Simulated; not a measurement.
Consider this model of liquid or glassy (it is in mid-quench) Ge$_{48}$. The frame is taken from the quench, at a set temperature of 630 K (mean kinetic temperature of the ramp that ends there 719 K), run with the CHGNet potential and a short-range wall. The volume is set by the preparation, not predicted. It is a model cell: composition and starting density were chosen by hand, and all elements were melted together. Levels lie close to the Fermi energy in this frame, and no moments were tried. The stretch lasted under a few ps.

```
CELL_PARAMETERS angstrom
     10.41312     0.00000     0.00000
      0.00000    10.41312     0.00000
      0.00000     0.00000    10.41312
ATOMIC_POSITIONS crystal
  Ge 0.26862 0.93776 0.05289
  Ge 0.13541 0.43887 0.54317
  Ge 0.94873 0.27785 0.46004
  Ge 0.81246 0.22988 0.78381
  Ge 0.97504 0.76262 0.93149
  Ge 0.67473 0.16847 0.43158
  Ge 0.48274 0.48630 0.41464
  Ge 0.33594 0.33504 0.27061
  Ge 0.49420 0.01735 0.02554
  Ge 0.18677 0.84165 0.33041
  Ge 0.13789 0.14476 0.79069
  Ge 0.84283 0.45527 0.95873
  Ge 0.56062 0.42277 0.21803
  Ge 0.29314 0.55321 0.96558
  Ge 0.69405 0.02803 0.65006
  Ge 0.03307 0.65800 0.40218
  Ge 0.55495 0.40886 0.97105
  Ge 0.10817 0.08930 0.53906
  Ge 0.15571 0.14570 0.02951
  Ge 0.69710 0.11091 0.15493
  Ge 0.55318 0.29191 0.60233
  Ge 0.75478 0.68099 0.19786
  Ge 0.55237 0.54145 0.76019
  Ge 0.22006 0.77220 0.87650
  Ge 0.39048 0.69693 0.29694
  Ge 0.87798 0.90417 0.51899
  Ge 0.52872 0.77269 0.46724
  Ge 0.75855 0.43888 0.62768
  Ge 0.66247 0.93870 0.89823
  Ge 0.91789 0.00768 0.89675
  Ge 0.13816 0.47841 0.27023
  Ge 0.29117 0.42700 0.76089
  Ge 0.40209 0.23641 0.89867
  Ge 0.77572 0.65311 0.49515
  Ge 0.48575 0.02992 0.31283
  Ge 0.06707 0.98955 0.19349
  Ge 0.83869 0.92468 0.13507
  Ge 0.07927 0.36614 0.84261
  Ge 0.91430 0.24393 0.09210
  Ge 0.48643 0.66270 0.06422
  Ge 0.79093 0.68992 0.78991
  Ge 0.44572 0.76389 0.73525
  Ge 0.46554 0.05718 0.74681
  Ge 0.28978 0.20932 0.47481
  Ge 0.19021 0.69987 0.59855
  Ge 0.68561 0.90343 0.34145
  Ge 0.05817 0.55464 0.03466
  Ge 0.30570 0.92161 0.53179
```

Level of theory: PBE, scalar-relativistic without spin-orbit coupling (plane waves to 420 eV, PAW). Sampling: one k-point at (1/4, 1/4, 1/4); Fermi-Dirac width 0.1 eV; no spin polarisation. One k-point is coarse where levels lie close to the Fermi energy, as here: forces can move by some tenths of an eV/Å on a denser mesh.

**Question.** What static pressure (without the ions' kinetic part) does the frame have on this sampling and cutoff?

**Answer.** 0.2 kbar

**Question.** What forces act on the atoms?

**Answer.** 
```
atom     Fx     Fy     Fz
----  -----  -----  -----
Ge1    0.22  -1.34  -0.06
Ge2    0.06  -0.08   0.13
Ge3   -0.04   0.20  -0.01
Ge4    0.58   0.18   0.12
Ge5    0.29   0.38  -0.16
Ge6    0.66  -0.05  -0.44
Ge7   -0.75   0.68   2.08
Ge8   -0.54  -0.39  -0.39
Ge9   -0.80   1.00   1.11
Ge10   0.44  -0.37   0.16
Ge11  -0.46  -0.99  -0.93
Ge12  -0.37  -0.23  -0.28
Ge13   1.31  -0.53  -1.85
Ge14  -0.02   0.28  -0.03
Ge15   0.40   0.08  -0.24
Ge16  -0.64   0.16  -0.10
Ge17   0.51   0.26   0.20
Ge18  -1.52  -0.55   0.39
Ge19   0.00   1.41   0.19
Ge20  -0.49   1.10   0.03
Ge21  -0.93   0.15   0.10
Ge22   0.00   0.25  -0.01
Ge23   0.14  -0.13  -0.01
Ge24  -0.02  -0.08  -0.33
Ge25  -0.64  -0.46  -0.91
Ge26  -0.32   0.12   0.46
Ge27  -0.04  -0.17   1.28
Ge28   0.17  -0.31   0.00
Ge29   1.39  -1.31  -0.91
Ge30   0.09   0.44  -0.25
Ge31  -0.43  -0.33  -0.27
Ge32   1.26   0.29  -0.87
Ge33  -0.36  -0.18   0.47
Ge34   0.47   0.08   0.03
Ge35  -0.97   0.41   0.07
Ge36  -0.88   0.12   0.39
Ge37   0.57  -1.31  -0.40
Ge38  -1.61   0.53   0.20
Ge39   0.13   0.27   0.20
Ge40   0.77   0.06   0.40
Ge41  -0.82  -0.13  -0.34
Ge42   0.05   0.19  -0.07
Ge43  -0.19  -0.54  -0.89
Ge44   1.62   1.15  -0.15
Ge45   0.28   0.01   0.73
Ge46   1.15  -0.15   0.26
Ge47  -0.02  -0.35   0.82
Ge48   0.30   0.17   0.09
```
(forces in eV/Å)
